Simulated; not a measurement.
Consider BaTiO3 in the cubic perovskite structure (space group Pm-3m, No. 221; a = 3.970 Å). Axes: x, y, z lie along the cube axes.

Method: Kohn–Sham DFT with the PBEsol functional, run with PAW and 420 eV plane waves, scalar-relativistic without spin-orbit coupling.

For the base:

| Property | Result |
|---|---|
| Band gap | 1.82 eV |

Perturbation: biaxial strain +2.00 %, plane normal [111], relaxed out of plane (Cartesian); in-plane vectors clamped, the third vector and the atoms free.

**Question.** Estimate the effect on the electron mass.

**Answer.** The electron mass comes out as 0.68 mₑ out of plane, 0.53 mₑ in plane (at Γ).

**Question.** Estimate the effect on the energy relative to the base.

**Answer.** The energy rises by 12 meV/atom.

**Question.** Estimate the effect on the in-plane stress.

**Answer.** The mean in-plane stress (compression positive) comes out as -7.3 GPa.

**Question.** What happens to the band gap?

**Answer.** The band gap drops by 0.18 eV (1.82 eV → 1.64 eV).

Effective masses come from finite differences of ±0.01 Å⁻¹. No phonon test of stability was made. The final runs are not spin-polarised. Many cubic perovskites are stable only at high temperature; tilts and polar distortions were not tested. This is not the structure that BaTiO3 has at room temperature and ambient pressure.
